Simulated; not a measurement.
Smallest direct gap on the k points sampled of zinc-blende InN (metastable phase) at several levels of theory

No measured value is used here.

```json
[
 {"level (code)": "B3LYP (VWN-RPA form)", "value (eV)": "0.67", "cell (Å³/atom)": "16.01"},
 {"level (code)": "HSE06+SOC", "value (eV)": "0.51", "cell (Å³/atom)": "15.44"},
 {"level (code)": "PBE0+SOC", "value (eV)": "1.08", "cell (Å³/atom)": "15.44"},
 {"level (code)": "r²SCAN0", "value (eV)": "1.33", "cell (Å³/atom)": "15.25"},
 {"level (code)": "r²SCANh", "value (eV)": "0.40", "cell (Å³/atom)": "15.46"},
 {"level (code)": "Hartree–Fock", "value (eV)": "7.02", "cell (Å³/atom)": "15.53"}
]
```

Computed values are for a static lattice. Levels without +SOC have no spin–orbit coupling; where heavier elements are present it shifts gaps, mostly down, and can invert bands.  Values are at the level's own relaxed cell; HSE06+SOC at a fixed cell, not relaxed at this level and not confirmed as the measured one; PBE0+SOC at a fixed cell, not relaxed at this level and not confirmed as the measured one. Cutoffs and k meshes differ between the levels. The program's density-functional and Hartree–Fock values are scalar-relativistic unless marked +SOC, with PAW data made under PBE.

The program is an electronic-structure code.
